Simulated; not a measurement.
Consider Ge in the diamond structure (space group Fd-3m, No. 227; a = 5.674 Å).

Calculations: r2SCAN, without spin-orbit coupling.

For the base:

* **Band gap**: 0.36 eV (direct at Γ at this level; real Ge has an indirect gap, with the conduction-band minimum at L)

It is then changed as follows: an isotropic linear strain of −2.50 %; the atoms relax in the strained cell.

### Question
What happens to the hole mass?

### Answer
The hole mass (degenerate bands, along [100]) goes from 0.017, 0.22, 0.22 mₑ to 0.047, 0.20, 0.20 mₑ (at Γ).

### Question
How does this affect the band gap?

### Answer
The band gap rises by 0.33 eV (0.36 eV → 0.69 eV) and turns indirect: the conduction-band minimum moves from Γ to a point 0.80 of the way from Γ to X.

Effective masses come from finite differences of ±0.01 Å⁻¹. No phonon test of stability was made.
